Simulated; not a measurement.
# A computed series for Yb: response to strain

The parent structure is Yb in the fcc (Cu type) structure (space group Fm-3m, No. 225; relaxed with 0.1 eV smearing).

```
Yb
1.0
    0.00000     2.53370     2.53370
    2.53370     0.00000     2.53370
    2.53370     2.53370     0.00000
Yb
1
Direct
  0.00000   0.00000   0.00000
```

Cartesian axes are those of the cell as printed.

Strains are applied to the cell and any free atomic positions relax; under biaxial strain the out-of-plane vector relaxes too.

Calculations: PBEsol (PAW, no spin-orbit coupling), earlier PAW set.

Candidates:
(a) biaxial strain −2.00 %, plane normal [001], relaxed out of plane
(b) biaxial strain +1.48 %, plane normal [111], relaxed out of plane
(c) uniaxial strain ε_yy = −0.80 %

Notes on the quantities. energy relative to the base: free energy F.

**Question.** Order them by energy relative to the base, lowest first.

**Answer.** (c) uniaxial strain ε_yy = −0.80 % (+0.2 meV/atom), (a) biaxial strain −2.00 %, plane normal [001], relaxed out of plane (+1.6 meV/atom), (b) biaxial strain +1.48 %, plane normal [111], relaxed out of plane (+2.4 meV/atom)

The state of the 4f shell was not checked for lower solutions. Stability against distortions was not tested. Starting moments died away, wholly or in part, for the base; another magnetic solution may exist. The final runs are not spin-polarised.
